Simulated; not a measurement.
Effect of holes 1.0×10^22 cm⁻³ on KNbO3

Start from KNbO3 (space group P4mm, No. 99; a = 3.9753 Å, c = 4.1075 Å).

It is then changed as follows: hole doping at 1.0×10^22 cm⁻³ (0.649 per cell), with a uniform compensating background at fixed cell and a 300 K Fermi–Dirac width.

All numbers come from plane-wave PAW DFT at the r2SCAN level (unnamed code 500 eV), without spin-orbit coupling. k-mesh 12×12×11 (Γ-centred); smearing 0.0259 eV (Fermi–Dirac).

The gap between the host's bands rises by 0.38 eV, from 2.00 eV to 2.38 eV and the gap character stays indirect, A → Γ. The largest internal atomic displacement amounts to 0.015 Å and the Fermi level relative to the doped band's edge (positive inside the band; to 0.05 eV) comes out as +0.30 eV.

Carriers are added with a uniform compensating background; total energy and stress of such cells depend on the potential's zero and are not compared; many-body gap narrowing is missing at this level. Stability against distortions was not tested. This is not the structure that KNbO3 has at room temperature and ambient pressure.
